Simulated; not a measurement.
```
NiBr2
1.0
    1.84843     1.01092     5.95374
   -1.80916     0.96831     5.94937
   -0.01726    -2.15713     5.98215
Ni Br
1 2
Direct
  0.00000   0.00000   0.00000
  0.25382   0.24821   0.26156
  0.74618   0.75179   0.73844
```

Spin-polarised, with starting moments of sign Ni+ Br+ Br+.

All numbers come from r2SCAN+rVV10/PAW, scalar-relativistic without spin-orbit coupling. Γ-centred 11×11×11 mesh, Fermi–Dirac width 0.05 eV.

Problem. Predict the stress, gap character and smallest direct gap.

Solution. Stress (xx, yy, zz, yz, xz, xy; compression positive): (-0.1, 0.5, 0.9, 0.2, 0.0, -0.8) GPa
Gap character: indirect, Y → k = (0, 0.273, -0.273) in the run's primitive reciprocal basis
Smallest direct gap: 1.82 eV

The cells carry an imposed strain or load. Whether these cells are dynamically stable was not tested. No Hubbard U is applied and the magnetic state is the run's own (NiBr2 ferromagnetic); other magnetic orders, which need larger cells, were not tried and can change the gap. A gap here joins edges of opposite spin (a spin-flip gap). The cell was made from NiBr2 (space group R-3m, No. 166; ferromagnetic; layered, stacked along the Cartesian z axis) by this change: strain tensor (xx, yy, zz, yz, xz, xy) = (+0.44, −0.22, −2.48, −0.97, +0.12, +1.17) %.
